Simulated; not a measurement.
## Co on the Zr site in rock-salt ZrN

Level of theory: PBE, PAW (plane waves to 420 eV). A 2×2×2 supercell of 64 sites was used; the energies come from a 4×4×4 shifted sampling of its zone. The relaxation kept the symmetry of the starting site. Site at the start: the Zr site. Finite-size and sampling errors can reach tenths of an eV here.  Spin–orbit coupling is left out, and no Hubbard U is applied to the open shells. Each state is the lowest found from its start.

| charge | moment (μB) | largest move off a lattice site (Å) | above the lowest spin state (eV) |
|---|---|---|---|
| 0† | fractional | 0.03 | 0.00 |
| 0† | fractional | 0.03 | 0.00 |

† Both starts end in the same state, with 2.3 μB per cell. Rock-salt ZrN is a metal, so the moment needn't be a whole number, and the defect has no charge-transition levels.

Starting moments that weren't kept: charge 0 began with 1 μB and ended with 2.3; charge 0 began with 3 μB and ended with 2.3.

All states together cost about 18 core-minutes (a rough figure).
